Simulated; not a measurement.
Consider an 8-atom supercell of Ag in the fcc (Cu type) structure (space group Fm-3m, No. 225; a = 4.055 Å) at its relaxed geometry.

All numbers come from PBEsol/PAW, spin-orbit coupling left out, earlier PAW set.

Before the change:

The pressure comes out as -0.1 GPa.

Perturbation: one Ag atom is replaced by Co, atoms relaxed at fixed cell, starting from a slightly rattled geometry.

Tabulated Pauling electronegativity and covalent radius: Ag 1.93, 1.45 Å; Co 1.88, 1.26 Å.

Question: Estimate the effect on the pressure.

Answer: The pressure falls by 4.2 GPa to -4.3 GPa, so the cell is under tension and would contract if freed.

Question: What does the calculation give for the largest displacement of a host atom from its site in the perfect cell after the change?

Answer: The largest displacement of a host atom from its site in the perfect cell comes out as 0.00 Å. Symmetry forces this: with one Co in this 8-atom cell every site is fixed by symmetry, so the Ag neighbours can't move towards the smaller Co as they could in a larger cell.

The magnetic state is the one reached from the starting moments; the real material's order can differ, and small cells can't hold many antiferromagnetic ones. The cell is small, so the values are those of an ordered compound at a high defect concentration; dilute-limit values will differ. The defect cell is spin-polarised and ends with 1.7 μB, a fractional moment that hangs on the mesh and smearing.
